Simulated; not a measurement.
LiNbO3 under a change: O on a Li site (antisite), started on the lattice site

Base system: a 20-atom supercell of LiNbO$_{3}$ (space group R3c, No. 161; a = 5.1375 Å, c = 13.8847 Å (hexagonal axes)) at its relaxed geometry.

Modification: one Li atom is replaced by O, atoms relaxed at fixed cell.

Method: r2SCAN, PAW, cutoff 500 eV, no spin-orbit coupling. k-mesh 5×3×5 (Γ-centred); smearing 0.01 eV (Fermi–Dirac).

The gap of the supercell decreases by 2.40 eV, from 4.02 eV to 1.62 eV and the total moment of the cell amounts to 3.0 μB. The energy gained by relaxation is 0.41 eV and the largest displacement of a host atom from its site in the perfect cell is 0.17 Å.

Other magnetic orders, which the real material may have, were not ruled out. In so small a cell the defect repeats every few ångströms: this is an ordered compound, not a dilute defect. The added oxygen started exactly on the Li site, in a cell without symmetry (P1); other starting positions, such as one bonded to a lattice oxygen, were not tried and may lie lower. Where the two band edges lie in opposite spin channels, the gap is a spin-flip gap. The defect cell is spin-polarised and ends with 3.0 μB.
